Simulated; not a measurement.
Start of a relaxation of (ZnSe)4/(CdS)8 zinc blende (001) superlattice on ZnSe (CdS held in this type, which need not be the stable form):

```
CELL_PARAMETERS angstrom
      4.05397     0.00000     0.00000
      0.00000     4.05397     0.00000
      0.00000     0.00000    35.75112
ATOMIC_POSITIONS crystal
  Zn 0.00000 0.00000 0.00000
  Se 0.50000 0.00000 0.04008
  Zn 0.50000 0.50000 0.08017
  Se 0.00000 0.50000 0.12025
  Zn 0.00000 0.00000 0.16034
  Se 0.50000 0.00000 0.20042
  Zn 0.50000 0.50000 0.24050
  Se 0.00000 0.50000 0.28059
  Cd 0.00000 0.00000 0.32186
  S  0.50000 0.00000 0.36432
  Cd 0.50000 0.50000 0.40677
  S  0.00000 0.50000 0.44923
  Cd 0.00000 0.00000 0.49169
  S  0.50000 0.00000 0.53415
  Cd 0.50000 0.50000 0.57661
  S  0.00000 0.50000 0.61906
  Cd 0.00000 0.00000 0.66152
  S  0.50000 0.00000 0.70398
  Cd 0.50000 0.50000 0.74644
  S  0.00000 0.50000 0.78890
  Cd 0.00000 0.00000 0.83135
  S  0.50000 0.00000 0.87381
  Cd 0.50000 0.50000 0.91627
  S  0.00000 0.50000 0.95873
```

Method: PBE (plane waves to 420 eV, PAW). Spin–orbit coupling is left out. Its k-point mesh 6×6×1, Fermi–Dirac width 0.01 eV.

Held fixed: cell quantities a, b, angles; free forces relaxed under 0.02 eV/Å.

Q: What does it relax into, and how much energy is released?

A: The energy falls by 0.268 eV, and the end has space group Pmm2, which the start had and the run cannot lower.

```
CELL_PARAMETERS angstrom
      4.05397     0.00000     0.00000
      0.00000     4.05397     0.00000
      0.00000     0.00000    36.21509
ATOMIC_POSITIONS crystal
  Zn 0.00000 0.00000 0.99808
  Se 0.50000 0.00000 0.03755
  Zn 0.50000 0.50000 0.07704
  Se 0.00000 0.50000 0.11658
  Zn 0.00000 0.00000 0.15615
  Se 0.50000 0.00000 0.19569
  Zn 0.50000 0.50000 0.23531
  Se 0.00000 0.50000 0.27453
  Cd 0.00000 0.00000 0.32165
  S  0.50000 0.00000 0.36442
  Cd 0.50000 0.50000 0.40723
  S  0.00000 0.50000 0.44994
  Cd 0.00000 0.00000 0.49270
  S  0.50000 0.00000 0.53542
  Cd 0.50000 0.50000 0.57817
  S  0.00000 0.50000 0.62089
  Cd 0.00000 0.00000 0.66364
  S  0.50000 0.00000 0.70636
  Cd 0.50000 0.50000 0.74910
  S  0.00000 0.50000 0.79181
  Cd 0.00000 0.00000 0.83455
  S  0.50000 0.00000 0.87727
  Cd 0.50000 0.50000 0.91999
  S  0.00000 0.50000 0.96297
```
